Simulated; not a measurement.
Input and output of a self-consistent single point for LaSiNi₄ (P1, 6 atoms in the cell) (unnamed code).

Level of theory: PBEsol, PAW files made with PBE (plane waves; the unnamed code).

```xyz
6
Lattice="2.6069 -4.1170 0.0000 2.6069 4.1170 0.0000 0.0000 0.0000 3.9495" Properties=species:S:1:pos:R:3 pbc="T T T"
La     0.0468     0.0245     0.0357
Si     2.6190     0.1069     1.9497
Ni     2.6011     1.2721    -0.0041
Ni     2.5912    -1.3033    -0.0550
Ni     1.3121    -2.0720     1.9108
Ni     1.2573     1.9716     2.0872
```

Reference input (self-consistent single point, DFT, LDA (PW92), plane waves, PAW files made with PBE): basis.ecutwfc = 420 eV; kpoints.mp_grid.grid = 4 4 5; hamiltonian.xc = lda; hamiltonian.pseudopotentials = {kind: paw} (an earlier, softer set of the program's PAW files); scf.occupations.method = fermi_dirac; scf.occupations.width = 0.1 eV. This run's input differs from it in these lines:

Unnamed-code input:
```diff
@@ -18,3 +18,3 @@
 hamiltonian:
-  xc: lda
+  xc: pbesol
   pseudopotentials: { paw: { folder: ./paw }, kind: paw }
```

Output, abridged:

```
SCF iter   1: F=—  HF=-30006.743027 eV  |F-HF|=—  |Δ(HF+E_count)|=         —  Δρ=6.66e-2  dr2=3.34e0  ethr=3.10e-3  ⟨swp⟩=5.2  Hψ=8876  notcnv=0
all-band conjugate gradients solve this SCF's bands
preconditioner: auto → Kerker (q_TF=auto, 2.740 Å⁻¹)
SCF iter   2: F=—  HF=-30006.284988 eV  |F-HF|=—  |Δ(HF+E_count)|=   4.58e-1  Δρ=2.31e-2  dr2=7.41e-1  ethr=3.10e-3  ⟨swp⟩=2.0  Hψ=2883  notcnv=0
   [... lines left out ...]
SCF iter   8: F=—  HF=-30006.083784 eV  |F-HF|=—  |Δ(HF+E_count)|=   4.97e-5  Δρ=1.01e-4  dr2=8.97e-6  ethr=1.14e-7  ⟨swp⟩=2.5  Hψ=3902  notcnv=0  defer=3
SCF iter   9: F=—  HF=-30006.083782 eV  |F-HF|=—  |Δ(HF+E_count)|=   1.43e-6  Δρ=4.19e-5  dr2=1.15e-6  ethr=1.03e-8  ⟨swp⟩=2.0  Hψ=3473  notcnv=0  defer=3
SCF iter  10: F=—  HF=-30006.083782 eV  |F-HF|=—  |Δ(HF+E_count)|=   1.25e-7  Δρ=1.51e-5  dr2=1.58e-7  ethr=1.32e-9  ⟨swp⟩=2.2  Hψ=3906  notcnv=0  defer=3
SCF iter  11: F=-30006.083782 eV  HF=-30006.083782 eV  |F-HF|=1.21e-8  |Δ(HF+E_count)|=   1.06e-8  Δρ=4.31e-6  dr2=1.34e-8  ethr=1.15e-10  ⟨swp⟩=7.4  Hψ=9442  notcnv=0
SCF 1 converged in 11 iterations: F = -30006.083782 eV  dr2 = 1.34e-8
Free energy (F): -30006.083782 eV
Internal energy: -30005.956243 eV  (E = F + TS)
E sigma→0 (E₀):  -30006.020012 eV
Entropy (-TS):   -0.127540 eV (-21.257 meV/atom)
Fermi energy:    15.660270 eV
--- Forces (eV/Å), atoms counted from 1 ---
  atom   1  La    -0.41095501    -0.43848812    -0.08214778
  atom   2  Si     0.04997291    -1.13710359     0.17134548
  atom   3  Ni     0.20757718     0.42193922     0.03634164
  atom   4  Ni     0.06495339     0.27356735     0.52834938
  atom   5  Ni     0.20458719     0.22678590     0.42721988
  atom   6  Ni    -0.11613012     0.65332084    -1.08110733
--- Stress (GPa, compression-positive) ---
       -1.592109      -0.356070      -0.047014
       -0.356070      -0.329251       0.136867
       -0.047013       0.136867      -1.105606
  P = ⅓ Tr σ = -1.0090 GPa (-10.090 kbar)
  The stress holds the Pulay correction. Without it, at fixed plane waves, as pw.x and ABINIT print it: P = -1.0508 GPa
```

The run converged in 11 iterations. Against the reference run the pressure goes from -5.66 to -1.01 GPa and the largest force goes from 1.161 to 1.269 eV/Å.

The starting cell comes from a database of computed structures (which also holds hypothetical and non-ambient phases and stackings), without a prior relaxation at this level. Its atoms were displaced at random from the sites of space group no. 65. Spin polarisation is off. Forces in this geometry exceed 1 eV/Å. The unnamed code's pressure includes its estimate of the finite-basis (Pulay) stress.

Cost on one core of a shared machine: roughly 40 s.
